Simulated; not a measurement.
Base system: TaN in the rock salt structure (space group Fm-3m, No. 225; a = 4.416 Å).

Structures relaxed with PBE (PAW; 420 eV plane waves; scalar-relativistic without spin-orbit coupling), earlier PAW set.

Base:

Simulated powder pattern, Cu Kα1, λ = 1.54056 Å (kinematic, ideal powder, no thermal factors, no anomalous dispersion; the 8 strongest lines at most, above 2 %, up to 2θ = 90°):

```csv
2θ (°),I/Imax (%),hkl
35.17,100,(111)
40.83,67,(200)
59.12,45,(220)
70.69,44,(311)
74.35,15,(222)
88.49,7.7,(400)
```

Now apply this change: a fraction x = 0.5 of the Ta sites is given to Nb, ordered in a cell of 8 atoms (starting symmetry P4/nmm) and fully relaxed.

Starting cell:

```yaml
crystal:
  lattice:
    - [0.00000, -2.20932, -2.20932]
    - [0.00000, -2.20932, 2.20932]
    - [-8.83727, 0.00000, 0.00000]
  atoms:
    - { symbol: N, position: [0.00000, 0.00000, 0.00000] }
    - { symbol: N, position: [0.50000, 0.50000, 0.75000] }
    - { symbol: N, position: [0.00000, 0.00000, 0.50000] }
    - { symbol: N, position: [0.50000, 0.50000, 0.25000] }
    - { symbol: Nb, position: [0.00000, 0.00000, 0.75000] }
    - { symbol: Ta, position: [0.50000, 0.50000, 0.50000] }
    - { symbol: Ta, position: [0.00000, 0.00000, 0.25000] }
    - { symbol: Nb, position: [0.50000, 0.50000, 0.00000] }
```

After the change:

Simulated powder pattern, Cu Kα1, λ = 1.54056 Å (kinematic, ideal powder, no thermal factors, no anomalous dispersion; the 8 strongest lines at most, above 2 %, up to 2θ = 90°):

```
2θ (°)  I/Imax (%)    hkl
------  ----------  -----
9.73            19  (001)
35.15          100  (102)
39.67           23  (004)
41.37           49  (110)
58.65           29  (114)
59.93           16  (200)
71.42           28  (212)
74.29           14  (204)
```

The indices refer to each structure's own conventional cell; one index is shown for lines that coincide. The space group is now P4/nmm (No. 129).

These are small ordered cells, not random alloys; other orderings at the same x differ. Whether these cells are dynamically stable was not tested. All final runs are without spin polarisation. This is not the structure that TaN has at room temperature and ambient pressure.
